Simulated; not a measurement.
(Al,In)As: AlIn$_{3}$As$_{4}$

A 16-atom cell of (Al,In)As started in the zinc blende structure, site fractions Al 0.250, In 0.750, short-range order -0.11 in the first shell of the mixed sites (0 is random, a negative value favours unlike neighbours), space group Amm2 at the end, an ordered arrangement that its symmetry holds.

The mixing enthalpy is taken against the end members in the zinc blende type, relaxed in the same cell and mesh.

Values marked by level come from PBE (plane waves to 420 eV, PAW); HSE06 (plane waves to 420 eV, PAW). Geometries and values that name no level are of the first. No spin–orbit coupling; PBE gaps are too small against experiment. Its k-point mesh 4×4×4, Fermi–Dirac width 0.01 eV. HSE06 ran on meshes of its own (3×3×3); its edges and gaps are taken over the mesh and over extra points off it, mostly where PBE has its edges.

The volume per atom is 27.94 Å³. The As–In bonds comes out as 2.661 Å on average, from 2.633 to 2.698 (24), the Al–As bonds is 2.534 Å on average, from 2.514 to 2.554 (8) and the mixing enthalpy per site of the mixed sublattice is 36 meV. The departure of the mean lattice parameter from Vegard's line comes out as under 0.15 %, inside the noise of the relaxations and the PBE gap over the mesh and listed points off it is 0.09 eV. The HSE06 gap (3×3×3 mesh) is 0.60 eV.

```
CELL_PARAMETERS angstrom
      0.00000     6.07119     6.07119
      6.07588     0.00552     6.06567
      6.07588     6.06567     0.00552
ATOMIC_POSITIONS crystal
  In 0.99894 0.00106 0.00106
  In 0.99909 0.99995 0.49995
  In 0.99909 0.49995 0.99995
  In 0.99894 0.50106 0.50106
  Al 0.50025 0.99975 0.99975
  In 0.50101 0.99995 0.49995
  In 0.50101 0.49995 0.99995
  Al 0.50025 0.49975 0.49975
  As 0.14169 0.11941 0.11941
  As 0.12494 0.12506 0.62506
  As 0.12494 0.62506 0.12506
  As 0.14169 0.61941 0.61941
  As 0.61948 0.11941 0.11941
  As 0.61460 0.13540 0.63540
  As 0.61460 0.63540 0.13540
  As 0.61948 0.61941 0.61941
```
